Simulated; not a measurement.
The parent structure is BeSe in the zinc blende structure (space group F-43m, No. 216; a = 5.1289 Å). Axes: x, y, z lie along the cube axes.

Computed with PBEsol (PAW, no SOC).

Strains are applied to the cell and any free atomic positions relax.

One change was made to it. Results:

```tsv
quantity	base	after
valence-band top at Γ (three highest levels, from the VBM)	0.00, 0.00, 0.00 eV	0.00, 0.00, -0.03 eV
shortest interatomic distance	2.221 Å	2.225 Å
pressure (mean of the normal stresses, compression positive)	0.00 GPa	-0.40 GPa
```

**Question.** Name the change that was made.
A) uniaxial strain ε_zz = +0.50 %
B) uniaxial strain ε_zz = +1.00 %
C) uniaxial strain ε_zz = −2.50 %
D) uniaxial strain ε_zz = −0.50 %

**Answer.** A, uniaxial strain ε_zz = +0.50 %. For comparison, the valence-band top at Γ in the other runs: uniaxial strain ε_zz = +1.00 % gives 0.00, 0.00, -0.05 eV; uniaxial strain ε_zz = −0.50 % gives 0.00, -0.03, -0.03 eV; uniaxial strain ε_zz = −2.50 % gives 0.00, -0.13, -0.13 eV.

The levels and masses belong to the bands next to the band gap. No phonon test of stability was made.
